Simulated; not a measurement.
Consider Re in the hcp (Mg type) structure (space group P6_3/mmc, No. 194; a = 2.751 Å, c = 4.441 Å).

The other end (x = 1) is Ti in the hcp (Mg type) structure (space group P6_3/mmc, No. 194): 16.73 Å³/atom, gap zero.

Computed with PBEsol, scalar-relativistic without spin-orbit coupling.

Base values:

The space group is P6_3/mmc (No. 194).

The change: Ti replaces 75.0 % of the Re, ordered in a cell of 4 atoms (starting symmetry Imm2) and fully relaxed.

Tabulated Pauling electronegativity and covalent radius: Re 1.90, 1.51 Å; Ti 1.54, 1.60 Å.

Starting cell:

```
Ti3Re
1.0
   -2.84993     0.00000     0.00000
    0.00000    -4.93623     0.00000
    1.42497     2.46812     4.60146
Re Ti
1 3
Cartesian
  0.00000   1.64541   3.45109
 -1.42497  -0.82271   3.45109
 -1.42497  -4.11353   1.15036
  0.00000  -1.64541   1.15036
```

**Question.** Predict the new deviation of the volume from the linear.

**Answer.** The deviation of the volume from the linear (Vegard-type) interpolation is -2.9 %.

**Question.** What does the calculation give for the mixing energy after the change?

**Answer.** The mixing energy amounts to -0.25 eV/atom (to 0.01 eV only: unlike meshes or grids).

**Question.** Estimate the effect on the space group.

**Answer.** The space group goes from P6_3/mmc (No. 194) to Immm (No. 71).

These are small ordered cells, not random alloys; other orderings at the same x differ. No phonon test of stability was made. All final runs are without spin polarisation. An odd electron count without spin: Ti3Re. Under x(Ti) = 0.75, 4 atoms, Imm2 the cell changed shape so far that it is another structure.
